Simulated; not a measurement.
Start of a relaxation of alpha cristobalite (0 0 1) on diamond (0 0 1) (film strained to the substrate, started from cuts of the bulks and a machine-learned relaxation), prepared with a machine-learned potential:

```xyz
86
Lattice="5.0509 0.0000 0.0672 0.0000 5.0509 0.0084 1.6548 0.6804 29.0737" Properties=species:S:1:pos:R:3 pbc="T T T"
C      5.2399     5.1228     1.7410
C      2.7143     5.1003     1.6838
C      5.2413     2.7788     1.8019
C      2.7116     2.7429     1.6422
C      1.4537     4.6823     0.9778
C      3.9969     4.6885     1.0072
C      1.4190     3.1648     0.8602
C      4.0443     3.1775     0.8849
C      3.9438     1.3992     3.4540
C      1.4316     1.3993     3.4210
C      3.9422     3.9164     3.5925
C      1.4317     3.9173     3.5601
C      5.2262     1.4113     2.5596
C      2.7023     1.4025     2.4830
C      5.2243     3.9331     2.7830
C      2.7000     3.9015     2.6996
C      5.1861     5.1974     5.3340
C      2.6607     5.1984     5.3082
C      5.1863     2.6353     5.3350
C      2.6606     2.6363     5.3065
C      1.4183     5.2043     4.3932
C      3.9288     5.2038     4.4263
C      1.4151     2.6339     4.3937
C      3.9320     2.6338     4.4270
C      3.8986     1.3876     7.1074
C      1.3706     1.3867     7.0738
C      3.8988     3.9135     7.0974
C      1.3699     3.9140     7.0639
C      5.1726     1.3881     6.2339
C      2.6471     1.3894     6.2050
C      5.1725     3.9157     6.2162
C      2.6468     3.9159     6.1882
C      5.1333     5.1720     8.9111
C      2.6111     5.1714     8.8700
C      5.1352     2.6481     8.9066
C      2.6070     2.6487     8.8652
C      1.3574     5.1720     7.9662
C      3.8864     5.1722     7.9977
C      1.3565     2.6511     7.9593
C      3.8856     2.6513     7.9947
C      3.8359     1.3891    10.6743
C      1.3294     1.3741    10.6405
C      3.8392     3.8987    10.6749
C      1.3257     3.9157    10.6411
C      5.1209     1.3830     9.7998
C      2.5958     1.3831     9.7543
C      5.1206     3.9087     9.8022
C      2.5955     3.9084     9.7594
C      5.0183     5.1698    12.4551
C      2.6035     5.1531    12.4839
C      5.1465     2.6396    12.4518
C      2.5022     2.6548    12.4770
C      1.3074     5.1661    11.5676
C      3.8138     5.1650    11.5541
C      1.3231     2.6464    11.5151
C      3.8285     2.6455    11.5965
C      3.8105     1.8579    14.0913
C      1.2490     0.8995    14.0656
C      3.8447     3.4088    14.2078
C      1.1922     4.3992    14.2094
C      5.0674     1.3790    13.3942
C      2.5408     1.3754    13.3978
C      5.0673     3.9006    13.3199
C      2.5416     3.9018    13.4274
Si     2.1447     1.3234    19.3131
Si     4.9675     3.9586    15.6493
Si     4.6824     1.4429    17.4989
Si     2.4279     3.8386    21.1679
O      1.9542     2.4666    20.4454
O      3.2663     1.7867    18.2233
O      5.2297     2.7447    16.6803
O      5.7790     1.0690    18.6307
O      2.5846     4.9908    20.0350
O      4.4574     0.1680    16.5100
Si     1.8484     1.2340    26.5890
Si     4.9047     4.1201    23.0194
Si     4.4175     1.5947    24.7974
Si     1.8969     3.7670    28.4511
O      1.9045     2.3042    27.8001
O      2.9121     1.6017    25.4198
O      4.8438     3.0683    24.2646
O      5.4224     1.1728    25.9993
O      1.3516     4.2262    22.3271
O      2.1432     4.8162    27.2510
O      3.8823     3.6281    21.8583
O      4.4772     0.5353    23.5696
```

Computed with PBE (plane waves to 420 eV, PAW). Spin–orbit coupling is left out; the runs are not spin-polarised. Its k-point mesh 5×5×1, Fermi–Dirac width 0.05 eV.

Held fixed: cell quantities a, b, gamma; free forces relaxed under 0.04 eV/Å.

Problem. What does it relax into, and how much energy is released?

Solution. The energy falls by 0.709 eV, and the end has space group P1.

```xyz
86
Lattice="5.0502 -0.0002 0.1099 -0.0005 5.0508 0.0346 1.8998 0.8310 29.1082" Properties=species:S:1:pos:R:3 pbc="T T T"
C      5.3365     5.2434     1.8392
C      2.8119     5.2570     1.6872
C      5.3359     2.8846     1.8795
C      2.8151     2.8482     1.6516
C      1.5475     4.8277     1.0441
C      4.1045     4.8274     1.1073
C      1.5198     3.2514     0.8798
C      4.1434     3.2620     0.9330
C      4.0286     1.5036     3.4992
C      1.5199     1.5044     3.4443
C      4.0238     4.0257     3.6346
C      1.5192     4.0262     3.5798
C      5.3188     1.5192     2.6260
C      2.7957     1.5152     2.5066
C      5.3142     4.0232     2.8606
C      2.7913     3.9945     2.7167
C      5.2585     5.2914     5.3921
C      2.7333     5.2940     5.3498
C      5.2590     2.7345     5.3786
C      2.7334     2.7344     5.3336
C      1.5025     5.3005     4.4233
C      4.0036     5.3000     4.4779
C      1.5001     2.7376     4.4100
C      4.0063     2.7372     4.4647
C      3.9586     1.4757     7.1367
C      1.4302     1.4753     7.0817
C      3.9586     4.0013     7.1436
C      1.4302     4.0018     7.0886
C      5.2391     1.4805     6.2709
C      2.7138     1.4815     6.2243
C      5.2393     4.0074     6.2719
C      2.7140     4.0078     6.2242
C      5.1782     5.2509     8.9737
C      2.6580     5.2507     8.9117
C      5.1819     2.7272     8.9563
C      2.6524     2.7274     8.8941
C      1.4107     5.2570     7.9962
C      3.9391     5.2568     8.0493
C      1.4102     2.7332     7.9767
C      3.9387     2.7330     8.0335
C      3.8673     1.4578    10.7045
C      1.3649     1.4452    10.6498
C      3.8709     3.9706    10.7167
C      1.3611     3.9833    10.6619
C      5.1607     1.4575     9.8437
C      2.6359     1.4575     9.7769
C      5.1605     3.9828     9.8573
C      2.6357     3.9829     9.7938
C      5.0321     5.2223    12.5090
C      2.6360     5.2129    12.5274
C      5.1733     2.7071    12.4949
C      2.5156     2.7154    12.5078
C      1.3377     5.2283    11.5872
C      3.8452     5.2325    11.5992
C      1.3487     2.7094    11.5272
C      3.8543     2.7127    11.6249
C      3.8249     1.8884    14.1257
C      1.2582     0.9667    14.0624
C      3.8564     3.4862    14.2730
C      1.2189     4.4174    14.2240
C      5.0826     1.4328    13.4088
C      2.5568     1.4323    13.4112
C      5.0837     3.9586    13.3709
C      2.5543     3.9573    13.4923
Si     2.3587     1.3409    19.3947
Si     5.0288     3.9418    15.7408
Si     4.8941     1.4274    17.6048
Si     2.6161     3.8385    21.2576
O      2.1167     2.4819    20.5257
O      3.5159     1.8364    18.3675
O      5.4093     2.6851    16.7152
O      6.0278     1.0603    18.7073
O      2.8083     5.0159    20.1603
O      4.5986     0.1295    16.6766
Si     2.0550     1.1836    26.6351
Si     5.0856     4.0928    23.1308
Si     4.6200     1.5642    24.9007
Si     2.2435     3.7188    28.5074
O      2.1791     2.2277    27.8729
O      3.0901     1.5884    25.4530
O      5.0580     3.0325    24.3648
O      5.5957     1.1706    26.1419
O      1.5299     4.2245    22.4028
O      2.3654     4.7434    27.2400
O      4.0562     3.6019    21.9754
O      4.6849     0.5059    23.6728
```
